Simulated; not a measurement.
The reference is CdGeAs2 in the chalcopyrite structure (space group I-42d, No. 122; a = 6.048 Å, c = 11.488 Å). Axes: x, y, z lie along a, b, c of the conventional cell.

Method: DFT with PBE, PAW potentials and a 420 eV plane-wave cutoff, scalar-relativistic without spin-orbit coupling.

One thing is altered: the cell is stretched by 0.75 % along x with no lateral relaxation, atoms relaxed at fixed cell.

### Question
Predict the stress tensor and what it implies for the stiffness.

### Answer
Stress of the strained cell less that of the base (GPa, compression positive):
```
  -0.59    0.00    0.00
   0.00   -0.29    0.00
   0.00    0.00   -0.30
```

Then −Δσ_ii/ε with ε = 0.0075 gives relaxed-ion elastic constants: C11 ≈ 78 GPa, C12 ≈ 39 GPa and C13 ≈ 40 GPa.

Stability against distortions was not tested.
